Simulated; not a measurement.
## Worked energetics: Si(100) with buckled dimers

Si(100) with buckled dimers, 5 layers, surface cell 7.7 x 15.3 Å, 2x1x1 k points. Method: PBE-D3(BJ) (plane waves to 420 eV, PAW). The slab states were run without spin polarisation. Energies are electronic; tops by NEB or saddle search, between relaxed ends that need not be the lowest states, on an unconverged cell and mesh. The saddle order is not shown.

The reaction: the adsorbed H takes the CH3 group off the fragment of CH3OH and forms CH4, which in the end state is still at the surface (its new H 2.18 Å from the Si atom it left), not free gas, starting from the product of an earlier step (CH3OH dissociates at its O-H bond, O on Si and H on Si (intradimer)).

Total energies of the cell in eV (only differences have meaning):

```json
[
 {"state": "start", "energy (eV)": "-26569.023"},
 {"state": "top of the barrier", "energy (eV)": "-26567.067"},
 {"state": "end", "energy (eV)": "-26567.830"}
]
```

### Question
Work out the barrier, the reaction energy, the back barrier, the rate at 573 K and the temperature at which it reaches one per second, for an assumed prefactor of 1e13 per second.

### Answer
Barrier = -26567.067 - (-26569.023) = 1.96 eV. Reaction energy = -26567.830 - (-26569.023) = +1.19 eV. Back barrier = -26567.067 - (-26567.830) = 0.76 eV.
With an assumed prefactor of 1e13 per second, the rate at 573 K (kT = 0.0494 eV) is 1e13 x exp(-1.96 / 0.0494) = about 10^-4.2 per second, and it reaches one per second at T = 1.96 / (8.617e-5 x ln 1e13) = about 760 K. A hydrogen atom moves in this step, so zero-point energy and tunnelling, left out here, usually make it faster, above all at low temperature.
